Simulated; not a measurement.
# CdS under a change: uniaxial stress, 8 GPa tension along x

The reference is CdS in the zinc blende structure (space group F-43m, No. 216; a = 5.825 Å). Axes: x, y, z lie along the cube axes.

Now apply this change: uniaxial stress, 8 GPa tension along x, with the cell and atoms free to relax against it.

Computed with PBEsol (PAW; 420 eV plane waves; no spin-orbit coupling), earlier PAW set. Settings: 10×10×10 k-points, 0.05 eV Fermi–Dirac smearing.

The volume per atom goes up by 0.56 Å³ to 25.26 Å³ and the space group becomes I-4m2 (No. 119) (base: F-43m (No. 216)). The shortest interatomic distance grows by 0.052 Å (2.522 Å → 2.574 Å) and the energy rises by 87 meV/atom. The band gap decreases by 0.57 eV to 0.44 eV and the gap character remains direct at Γ. The electron mass goes from 0.11 mₑ (at Γ) to 0.11 mₑ along x, 0.061 mₑ across (at Γ) and the valence-band top at Γ (three highest levels, from the VBM) goes from 0.00, 0.00, 0.00 eV to 0.00, 0.00, -1.04 eV. The strain response (xx, yy, zz) is (+17.87, −6.86, −6.86) %.

Final structure:

```
CELL_PARAMETERS angstrom
      0.00000     2.71257     2.71257
      3.43297     0.00000     2.71257
      3.43297     2.71257     0.00000
ATOMIC_POSITIONS crystal
  S  0.75000 0.75000 0.75000
  Cd 0.00000 0.00000 0.00000
```

Effective masses come from finite differences of ±0.01 Å⁻¹. Beyond what the load breaks, stability against distortions was not tested. Under this tension the cell is a strongly stretched zinc blende: each atom keeps its four nearest neighbours, all at 2.574 Å. k-point labels follow each cell's own Brillouin zone.
